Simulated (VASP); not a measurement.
## GaN: stress against strain

GaN (zinc blende, F-43m, 11.355 Å³/atom and stress up to 0.06 GPa in the relaxed cell, cube axes along x, y and z) under an equal strain ε along x and y, with z held. PBEsol in VASP (plane waves, PAW), 600 eV, 12×12×12 Γ-centred mesh, Gaussian smearing 0.05 eV; ions are relaxed, or left where forces stay under 0.02 eV/Å, within the symmetry of each cell. Stress is positive for a compressed cell.

Here s stands for strain and y for stress xx.

| strain (%) | stress xx (GPa) |
|---|---|
| -1.50 | 6.67 |
| -1.00 | 4.31 |
| -0.50 | 2.08 |
| 0.00 | -0.06 |
| 0.50 | -2.10 |
| 1.00 | -4.06 |
| 1.50 | -5.93 |
| 3.00 | ? |

Using a straight line, estimate the missing y at s = 3.00 from the other rows, showing the fit.

Means: s 0, y 0.130. About the means, the sum of products is -29.360 and the sum of squares of s is 7.0000; the slope is their ratio. Least squares gives y = 0.130 - 4.1943·s. Residuals (row less fit): 0.249, -0.014, -0.147, -0.190, -0.133, 0.004, 0.231; standard error 0.195 (degrees of freedom: 5). The slope gives the elastic constants C11 + C12 = 419 ± 7 GPa (± standard error of the fit, which holds the terms cut off). At the withheld row, y = 0.130 - 4.1943 × 3.0 = -12.453 GPa. The calculation gives -11.04 GPa, 1.413 GPa above the prediction (8.0 % of the range of y in the table). The row lies outside the fitted rows, so this is an extrapolation. From the scatter of the fitted rows alone, a prediction at this place has a standard error of 0.305 GPa, so the miss is 4.6 times that.

A polynomial of degree 2 through the 12 other runs of the series gives -10.97 there, so most of the miss is curvature that the fit leaves out. GaN is here a metastable form; wurtzite is the usual one. Rows are the converged runs of the series near zero and its far end, less any whose ions stayed unrelaxed beside relaxed ones; series whose fitted rows scatter by over a few per cent of the range, as at a crossing or softening among them, aren't shown in this form. Most that stay on the fit to the last digits aren't either.
